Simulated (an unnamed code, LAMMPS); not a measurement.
Crystalline C, 1000 atoms, one frame of classical dynamics at 300 K, cell scaled from the potential's lattice parameter to the PBE one and held. Cell 17.86 × 17.86 × 17.86 Å, C1000, 1000 atoms. Prepared with Erhart-Albe potential (SiC_Erhart-Albe.tersoff) (LAMMPS): 30 ps at 300 K at fixed volume, last frame. The 60 atoms nearest one atom, with forces from the unnamed code with PBE, support functions at accuracy medium on the grid of 420 eV on the whole cell:

```csv
x (Å),y,z,Fx (eV/Å),Fy,Fz
0.000,0.000,0.000,0.74,-0.56,1.16
-0.865,0.881,-0.861,-0.25,0.90,-0.29
0.902,-0.884,-0.913,-0.48,0.23,0.91
-0.877,-0.885,0.939,0.17,-0.70,-0.29
0.911,0.856,0.934,-0.40,1.11,-0.29
-1.729,1.770,0.055,-1.71,-0.26,-0.34
-1.784,0.016,-1.739,0.06,-0.32,0.11
1.772,-1.755,-0.014,0.65,-0.66,2.23
-0.014,-1.755,-1.785,1.18,-0.87,0.77
1.784,0.015,-1.757,0.91,0.74,-0.19
1.818,1.743,0.038,-0.62,1.86,1.00
-1.777,-1.787,0.042,0.32,0.81,-0.07
0.048,1.798,-1.773,-1.09,0.31,1.02
1.769,-0.008,1.809,1.03,0.26,1.66
-1.745,-0.002,1.852,-1.01,-0.66,-0.41
0.027,1.763,1.862,0.26,0.03,-0.42
0.033,-1.826,1.821,-0.72,1.52,0.30
-0.855,-2.625,-0.847,-0.95,-1.79,-0.52
-0.906,-0.896,-2.624,0.50,1.24,-1.24
-0.865,2.626,0.957,0.84,1.26,-0.06
0.934,2.648,-0.840,0.06,1.31,-0.46
-2.665,-0.889,-0.866,-0.25,-0.12,0.65
0.889,0.939,-2.655,1.55,-1.24,-0.26
2.660,-0.858,0.972,0.86,-0.48,-2.31
2.699,0.907,-0.830,0.08,-0.27,-1.60
-2.684,0.876,0.917,1.01,-0.19,0.59
0.911,-2.688,0.938,-0.23,0.07,-1.25
0.914,-0.895,2.714,0.58,-1.06,0.00
-0.837,0.862,2.778,-1.12,1.17,-1.31
0.043,0.016,-3.527,-1.61,-0.21,-0.39
0.036,3.563,0.053,-0.32,-0.49,0.09
3.575,0.044,0.035,0.23,-1.14,0.84
-0.017,-3.587,0.023,1.76,0.72,0.58
-3.593,-0.022,0.010,1.18,0.73,0.49
0.068,-0.001,3.613,-0.85,-1.13,0.86
-2.692,0.905,-2.586,0.57,1.10,-1.18
-2.661,2.668,-0.812,0.17,0.21,-1.04
2.697,-0.871,-2.626,-0.20,-0.58,-0.94
2.690,-2.651,-0.823,-0.36,-0.54,-2.12
-0.842,2.712,-2.634,-1.30,-0.58,-0.42
-2.646,-2.695,0.905,-0.43,0.00,0.44
0.890,-2.670,-2.687,0.09,-0.04,1.03
2.679,2.703,0.945,1.26,-0.24,-0.25
-0.883,-2.704,2.708,-0.18,0.56,-0.24
-2.677,-0.939,2.717,0.57,1.68,0.01
0.910,2.673,2.768,-0.25,0.69,-0.92
2.675,0.901,2.780,0.96,0.37,-2.46
-1.734,-3.540,-1.767,-1.15,-0.54,0.77
-3.535,-1.786,-1.736,-0.82,0.32,-1.14
-1.762,3.558,-1.740,0.06,0.51,0.88
-1.804,1.789,-3.518,1.39,0.67,-0.06
-1.770,-1.785,-3.539,0.58,0.00,0.56
-1.719,3.542,1.832,-1.59,0.64,-0.90
1.790,-1.761,-3.548,0.55,-0.61,0.30
1.774,-3.574,-1.769,0.66,0.97,0.18
3.582,-1.788,-1.746,-0.62,1.10,0.23
-3.563,1.752,1.828,0.10,0.85,-0.81
3.564,-1.750,1.834,0.67,0.08,-0.45
-1.738,-3.598,1.788,-1.04,0.80,1.13
-3.553,-1.814,1.824,0.06,0.11,-0.05
```
